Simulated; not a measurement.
Defect migration in P3N5 (C2/c): interstitial Li, charge state +1. The step: one Li atom jumps by itself; the atom moves 2.00 Å along (-0.01, 0.18, -0.19) of the unit cell; the moving atom starts with neighbours N at 2.04, N at 2.13, N at 2.31, N at 2.42, N at 2.49 Å and ends with N at 2.04, N at 2.13, N at 2.31, N at 2.42, N at 2.49 Å. A PBE band (plane-wave PAW, the Γ point alone, 128 host sites, 54 SCF runs with any check of the saddle's order, static, no finite-size correction) gives a forward barrier of 0.21 eV. The saddle point's order was not checked, and it lies on a symmetry element of the cell, where a band can be held. The charge state is imposed; whether it is stable for some Fermi level was not computed. Sites that were not tried may lie lower. The start lies 0.063 eV above the lowest site run (PBE).

Single points at the band's start and saddle point can refine it. Rough cost of one point, in units of the band's mean SCF on the same machine:

| Level | Cost of one point |
|---|---|
| PBE, a 2×2×2 k-point mesh shifted by half a step | about 9 |
| r2SCAN at 500 eV, the Γ point alone | about 3 |

**Question.** Which of these move the barrier by more than 0.1 eV, and how far does each move it?

**Answer.** Not one does. PBE, a 2×2×2 k-point mesh shifted by half a step: -0.02 eV; r2SCAN at 500 eV, the Γ point alone: 0.00 eV. Each functional is compared with PBE at the same k-points.

The program is a code for electronic structure.
